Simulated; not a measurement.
## Response to strain in Ti

The parent structure is Ti in the hcp (Mg type) structure (space group P6_3/mmc, No. 194; relaxed with 0.1 eV smearing).

```
Ti
1.0
    2.90164     0.00000     0.00000
   -1.45082     2.51289     0.00000
    0.00000     0.00000     4.59296
Ti
2
Direct
  0.66667   0.33333   0.75000
  0.33333   0.66667   0.25000
```

Cartesian axes are those of the cell as printed.

Strains are applied to the cell and any free atomic positions relax; under biaxial strain the out-of-plane vector relaxes too.

All numbers come from PBEsol (plane waves to 420 eV, PAW, scalar-relativistic without spin-orbit coupling).

Candidates:
(a) biaxial strain +2.00 %, plane normal [001], relaxed out of plane
(b) biaxial strain +3.00 %, plane normal [001], relaxed out of plane
(c) biaxial strain −2.00 %, plane normal [001], relaxed out of plane
(d) biaxial strain −1.50 %, plane normal [001], relaxed out of plane

Notes on the quantities. in-plane stress: mean in-plane stress (compression positive).

Problem. Order them by in-plane stress, highest first.

Solution. (c) biaxial strain −2.00 %, plane normal [001], relaxed out of plane (+4.2 GPa), (d) biaxial strain −1.50 %, plane normal [001], relaxed out of plane (+3.1 GPa), (a) biaxial strain +2.00 %, plane normal [001], relaxed out of plane (-3.8 GPa), (b) biaxial strain +3.00 %, plane normal [001], relaxed out of plane (-5.5 GPa)

No phonon test of stability was made. The final runs are not spin-polarised.

The program is an electronic-structure code.
